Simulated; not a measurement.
Take CaSe in the rock salt structure (space group Fm-3m, No. 225; a = 5.958 Å) as the base. Axes: x, y, z lie along the cube axes.

All numbers come from Kohn–Sham DFT with the PBE functional, run with PAW and 420 eV plane waves, no spin-orbit coupling.

Perturbation: an isotropic linear strain of +1.50 %, atoms relaxed at fixed cell.

Predict the stress tensor and what it implies for the stiffness.

Stress of the strained cell less that of the base (GPa, compression positive):
```
  -1.95    0.00    0.00
   0.00   -1.95    0.00
   0.00    0.00   -1.95
```

Then B = −ΔP/(ΔV/V₀) with ΔV/V₀ = 0.0457 gives secant stiffness values (nonlinear terms included at this strain): B ≈ 43 GPa.

As a check, the harmonic strain energy −½ V₀ Δσ:ε is 7.2 meV/atom; the computed energy rise is 7.6 meV/atom.

Stability against distortions was not tested.
